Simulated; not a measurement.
Consider a 12-atom supercell of Rh in the fcc (Cu type) structure (space group Fm-3m, No. 225; a = 3.830 Å) at its relaxed geometry.

Method: PBE, without spin-orbit coupling.

Base values:

| Quantity | Value |
|---|---|
| Mean distance from the defect site to its nearest host atoms | 2.71 Å |

It is then changed as follows: one Rh atom is removed, atoms relaxed at fixed cell, starting from a slightly rattled geometry.

### Question
How does this affect the mean distance from the defect site to its nearest host atoms and largest displacement of a host atom from its site in the perfect cell?

### Answer
The mean distance from the defect site to its nearest host atoms shrinks by 0.03 Å (2.71 Å → 2.68 Å); the largest displacement of a host atom from its site in the perfect cell amounts to 0.04 Å.

The cell is small, so the values are those of an ordered compound at a high defect concentration; dilute-limit values will differ. The final runs are not spin-polarised. Rh lies near a magnetic instability that expansion can trigger; it was not tested. The defect cell is not spin-polarised.
